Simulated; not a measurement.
The parent structure is KNbO₃ (space group P4mm, No. 99; a = 3.9695 Å, c = 4.0668 Å). Axes: x, y, z lie along a, b, c of the conventional cell.

One thing is altered: uniaxial stress, 8 GPa compression along z, with the cell and atoms free to relax against it.

Levels (PAW): PBEsol (420 eV, no spin-orbit coupling); PBEsol+SOC (420 eV, with spin-orbit coupling).

The geometry is relaxed with PBEsol.

| Property | Value |
|---|---|
| PBEsol band gap | 1.52 eV |
| PBEsol smallest direct gap | 2.18 eV |

Predict the band gap, electron mass and smallest direct gap from PBEsol+SOC.

The band gap falls by 0.03 eV to 1.49 eV; the electron mass is 0.89 mₑ along z, 0.29 mₑ across (at Γ); the smallest direct gap shrinks by 0.06 eV to 2.12 eV.

Single points use the geometry relaxed with PBEsol. The spin-orbit shifts are approximate. Load acts through the strain it causes; cell and atoms are relaxed under it. Effective masses come from finite differences of ±0.01 Å⁻¹. Beyond what the load breaks, stability against distortions was not tested. This is not the structure that KNbO3 has at room temperature and ambient pressure.
